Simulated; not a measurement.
Most stable of the computed structures of the (111)B surface of zinc-blende GaAs (As plane on top) against the chemical potentials. Δμ(H) counts from half an H2 molecule at 0 K; Δμ(Ga) runs from -0.70 eV (As-rich) to 0 (Ga-rich), a span set by the bulk's formation energy. Candidates: 2x2 Ga adatom at T1; As trimer, 2x2; 2x2 As adatom at T1; 2x2 As adatom at H3; 2x2 Ga adatom at T4; H on every top atom; Ga trimer, 2x2; 2x2 cell from a buckled start; 2x2 Ga adatom at H3; 2x2 with 3 H on 4 top atoms; 2x2 with 1 H on 4 top atoms; ideal As-terminated 1x1; 2x2 with 2 H on 4 top atoms; 2x2 As adatom at T4; 2x2 As vacancy. Reservoirs: Ga: alpha gallium, As: rhombohedral As. These are constructed structures in small cells; real faces may alloy, dewet or reconstruct in larger ones, and not all known structures of the face are among them. Slabs of four Ga-As double layers, Fermi-Dirac smearing of 0.025 eV. Bottom of the slabs: H caps. Relaxed from the named starts with such symmetry as they have, on meshes of like density; energies extrapolated to zero smearing; spin-polarised starts for the Ga and As adatoms at T1, the cell with 1 H and the As vacancy; no spin-orbit coupling, no U.

Method: PBE (plane waves to 420 eV, PAW).

| Δμ(H) (eV) | Δμ(Ga) = -0.70 eV | Δμ(Ga) = -0.53 eV | Δμ(Ga) = -0.35 eV | Δμ(Ga) = -0.18 eV | Δμ(Ga) = 0.00 eV |
|---|---|---|---|---|---|
| -2.0 | ___ | As trimer, 2x2 | As trimer, 2x2 | 2x2 Ga adatom at H3 | 2x2 Ga adatom at H3 |
| -1.5 | As trimer, 2x2 | As trimer, 2x2 | As trimer, 2x2 | 2x2 Ga adatom at H3 | 2x2 Ga adatom at H3 |
| -1.0 | As trimer, 2x2 | As trimer, 2x2 | As trimer, 2x2 | 2x2 Ga adatom at H3 | 2x2 Ga adatom at H3 |
| -0.5 | As trimer, 2x2 | As trimer, 2x2 | As trimer, 2x2 | 2x2 Ga adatom at H3 | 2x2 Ga adatom at H3 |
| 0.0 | 2x2 with 3 H on 4 top atoms | 2x2 with 3 H on 4 top atoms | 2x2 with 3 H on 4 top atoms | 2x2 with 3 H on 4 top atoms | ___ |

Q: What belongs in the gaps?

A: 
- -2.0, Δμ(Ga) = -0.70 eV: As trimer, 2x2
- 0.0, Δμ(Ga) = 0.00 eV: 2x2 with 3 H on 4 top atoms
